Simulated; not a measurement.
A periodic model of amorphous Ge-Sb-Te (Ge$_{7}$Sb$_{14}$Te$_{28}$):

```xyz
49
Lattice="11.3606 -0.5497 -0.1493 -0.5497 10.9971 -0.0341 -0.1493 -0.0341 12.8374" Properties=species:S:1:pos:R:3 pbc="T T T"
Ge     7.4216     7.7578     0.2025
Ge     7.8514     5.7533     7.7052
Ge    -0.4813     7.8389     9.9396
Ge     3.0945     1.4025     9.6274
Ge     2.5293     2.4798     7.0174
Ge     9.7128     2.3493     4.0817
Ge    -0.3077     9.0266     2.7545
Sb     6.0616     3.6175     4.3367
Sb     2.9008     5.4751     4.6252
Sb     3.0434    10.6901     1.4071
Sb     4.5486     6.5197     0.5456
Sb     1.3157     2.8162    12.6991
Sb     6.2658     8.8189     6.0665
Sb    10.3792     3.0175     9.3970
Sb     4.7492    -0.1764     6.6789
Sb     8.5246     5.3911     1.6558
Sb     1.5939     6.5099     7.9495
Sb     0.7354    -0.0198     7.4240
Sb     8.6246     0.3278     0.7181
Sb    -0.0556     7.4169     0.4716
Sb     6.3625     1.0726     9.6736
Te     4.8747     5.1231    10.9791
Te     3.3126     2.2151     4.3133
Te     9.5555     0.8872     6.7908
Te     6.7501     3.0168     7.5650
Te     7.2668     1.1053     3.4840
Te     4.0325     4.7937     7.4876
Te     2.2078     8.6456    12.3530
Te     7.6979    10.0801     8.5551
Te     8.8605     5.5009    10.2143
Te     0.8344     7.5570     5.0791
Te     0.8381     0.5779     1.7844
Te     8.8587     4.9997     4.5024
Te     1.4628     4.8562    10.5560
Te     0.2560     4.1493     6.8549
Te     2.1462     5.2215     1.6070
Te     0.4741     0.8536    10.2103
Te     5.6422     9.8734    12.4245
Te     8.3239     8.6124     2.7418
Te     5.6965     7.3146     8.4679
Te     5.1437     7.0539     3.9735
Te     2.1579    10.2223     4.7031
Te     9.4422     8.8597    11.8166
Te     2.8326     9.6647     8.8743
Te     3.9959     1.7779    12.3417
Te    10.2942     3.0782     1.4508
Te     5.9904     3.9952     1.4327
Te     9.8167     7.9255     7.3706
Te     8.1267     2.3430    11.5538
```

These are PBE, scalar-relativistic without spin-orbit coupling, PAW (unnamed code default set, large-core Te) (plane waves to 420 eV) values and carry that method's errors.

It comes from a melt-quench run on a machine-learned potential (CHGNet), relaxed afterwards by DFT. The hot cell started wider than the set density and was brought back towards it in steps. It is the lowest in DFT energy of 4 quenches. It is a model cell: composition and starting density were chosen by hand, and all elements were melted together. No dispersion term was used. A short ab initio anneal came between quench and relaxation. Its density started from a set value of 6.01 and ended at 6.01 g/cm³. Cooling (nominally 40 K/ps over its main leg) ran many orders faster than in experiment, which tends to leave more defects and strain. Values belong to this one cell and scatter from quench to quench. The volume was held where the preparation left it and the shape relaxed, at a PBE pressure of 1.5 GPa. Stress components on the final sampling reach 1.5 GPa. On a 2×2×2 Γ-centred mesh force components of up to 0.37 eV/Å stay, since the relaxation ran on one k-point at (1/4, 1/4, 1/4).

Cut-offs for bonds: Ge-Ge 2.85 Å, Ge-Sb 3.11 Å, Ge-Te 3.18 Å, Sb-Sb 3.34 Å, Sb-Te 3.42 Å, Te-Te 3.31 Å.

Q: Give the coordination numbers, mean bond lengths and angles.

A: 
| Item | Result |
|---|---|
| Mean coordination of Ge | 3.71 (2 with 3, 5 with 4) |
| Mean coordination of Sb | 4.57 (2 with 3, 5 with 4, 4 with 5, 3 with 6) |
| Mean coordination of Te | 3.36 (1 with 1, 1 with 2, 14 with 3, 11 with 4, 1 with 5) |
| Mean Sb-Te bond | 3.053 Å (spread 0.173 Å, 59 counted) |
| Mean Ge-Te bond | 2.828 Å (spread 0.094 Å, 23 counted) |
| Mean Te-Te bond | 3.102 Å (spread 0.139 Å, 6 counted) |
| Mean Ge-Sb bond | 2.965 Å (spread 0.123 Å, 3 counted) |
| Bond angle at Ge | mean 104.6°, spread 22.4° |
| Bond angle at Sb | mean 103.6°, spread 29.4° |
| Bond angle at Te | mean 102.1°, spread 26.6° |

Q: List the pairs of like atoms that count as bonded by the rules above.

A: Sb13-Sb15 (2.93 Å), Te23-Te42 (3.08 Å), Te24-Te29 (2.86 Å), Te25-Te27 (3.25 Å), Te27-Te40 (3.18 Å), Te29-Te48 (3.25 Å), Te31-Te42 (3.00 Å).
